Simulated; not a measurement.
```
CELL_PARAMETERS angstrom
      4.60635     0.00000     0.00000
     -2.30317     3.98921     0.00000
      0.00000     0.00000    67.54717
ATOMIC_POSITIONS crystal
  Mg 0.00000 0.00000 0.99995
  Te 0.00000 0.00000 0.04172
  Mg 0.66667 0.33333 0.05543
  Te 0.66667 0.33333 0.09721
  Mg 0.33333 0.66667 0.11103
  Te 0.33333 0.66667 0.15280
  Mg 0.00000 0.00000 0.16667
  Te 0.00000 0.00000 0.20843
  Mg 0.33333 0.66667 0.22220
  Te 0.33333 0.66667 0.26397
  Mg 0.00000 0.00000 0.27774
  Te 0.00000 0.00000 0.31951
  Mg 0.33333 0.66667 0.33329
  Te 0.33333 0.66667 0.37506
  Mg 0.00000 0.00000 0.38876
  Te 0.00000 0.00000 0.43054
  Mg 0.66667 0.33333 0.44436
  Te 0.66667 0.33333 0.48613
  Mg 0.33333 0.66667 0.50000
  Te 0.33333 0.66667 0.54177
  Mg 0.66667 0.33333 0.55553
  Te 0.66667 0.33333 0.59731
  Mg 0.33333 0.66667 0.61108
  Te 0.33333 0.66667 0.65285
  Mg 0.66667 0.33333 0.66662
  Te 0.66667 0.33333 0.70839
  Mg 0.33333 0.66667 0.72210
  Te 0.33333 0.66667 0.76388
  Mg 0.00000 0.00000 0.77769
  Te 0.00000 0.00000 0.81946
  Mg 0.66667 0.33333 0.83334
  Te 0.66667 0.33333 0.87510
  Mg 0.00000 0.00000 0.88887
  Te 0.00000 0.00000 0.93064
  Mg 0.66667 0.33333 0.94441
  Te 0.66667 0.33333 0.98618
```

All values below come from PBE (plane waves to 420 eV, PAW). No spin–orbit coupling; with elements this heavy it can move edges by tenths of an eV. Its k-point mesh 9×9×1, Fermi–Dirac width 0.01 eV.

Task: Which polytype is this, and how does it compare with the cubic form?

Result: MgTe 18R (hcchhh), stacking ACBABABACBCBCBACAC, hexagonality 67 %, space group R3m (a stacking that need not occur in nature); -0.7 meV/atom against 3C, layer spacing over a = 0.8147 (ideal 0.8165).
